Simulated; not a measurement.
The reference is Cu3Au in the Cu3Au type structure (space group Pm-3m, No. 221; a = 3.7808 Å; relaxed with 0.1 eV smearing). Axes: x, y, z lie along the cube axes.

(Cell as relaxed with PBE.)

Levels (PAW): PBE (420 eV, no SOC); r2SCAN (500 eV, no spin-orbit coupling).

Each level relaxes its own structure.

```json
[
 {"base": "volume per atom", "PBE": "13.51 Å³", "r2SCAN": "13.02 Å³"},
 {"base": "lattice parameter a", "PBE": "3.781 Å", "r2SCAN": "3.735 Å"},
 {"base": "band gap", "PBE": "zero", "r2SCAN": "zero"}
]
```

One thing is altered: tensile biaxial strain of 1.60 % in the plane normal to [001], as in epitaxy on a mismatched substrate; the out-of-plane cell vector and the atoms relax.

```tsv
quantity	PBE	r2SCAN
energy relative to the base (free energy F)	+2.7 meV/atom	+2.8 meV/atom
ratio −ε⊥/ε∥	1.38	1.40
```

The two differ in detail. Neither level is exact; r2SCAN is the comparison here, not a measurement.

No phonon test of stability was made. All final runs are without spin polarisation.
